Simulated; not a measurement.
**How the smallest direct gap on the k points sampled of SrC2 (C2/c, No. 15) moves with the method**

No measured value is used here.

| level (code) | value (eV) |
|---|---|
| dielectric-dependent PBEsol hybrid | 4.62 |
| HSE06 | 3.79 |
| PBE0 | 4.54 |
| r²SCAN0 | (withheld) |

Task: Complete the blanks.

Result: 
- r²SCAN0, value (eV): 4.75

At these levels the smallest gap is indirect and lower: dielectric-dependent PBEsol hybrid 4.23, HSE06 3.42, PBE0 4.16, r²SCAN0 4.36 eV. Computed values are for a static lattice. Levels without +SOC have no spin–orbit coupling; where heavier elements are present it shifts gaps, mostly down, and can invert bands.  The dielectric-dependent PBEsol hybrid took an exact-exchange fraction of 0.270 (1/ε∞ as computed). Values are at the PBEsol cell. Cutoffs differ between the levels. The program's density-functional and Hartree–Fock values are scalar-relativistic unless marked +SOC, with PAW data made under PBE.
